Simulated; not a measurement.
**Response to strain in AlRu**

The parent structure is AlRu in the CsCl type structure (space group Pm-3m, No. 221; a = 2.977 Å; relaxed with 0.1 eV smearing). Axes: x, y, z lie along the cube axes.

Strains are applied to the cell and any free atomic positions relax.

Computed with PBEsol/PAW, spin-orbit coupling left out.

Candidates:
(a) uniaxial strain ε_zz = +2.00 %
(b) uniaxial strain ε_zz = +2.50 %
(c) uniaxial strain ε_zz = +0.50 %
(d) uniaxial strain ε_zz = −3.00 %

Notes on the quantities. energy relative to the base: free energy F.

**Question.** Order them by energy relative to the base, highest first.

**Answer.** (d) uniaxial strain ε_zz = −3.00 % (+13 meV/atom), (b) uniaxial strain ε_zz = +2.50 % (+8.2 meV/atom), (a) uniaxial strain ε_zz = +2.00 % (+5.3 meV/atom), (c) uniaxial strain ε_zz = +0.50 % (+0.3 meV/atom)

Stability against distortions was not tested. All final runs are without spin polarisation.
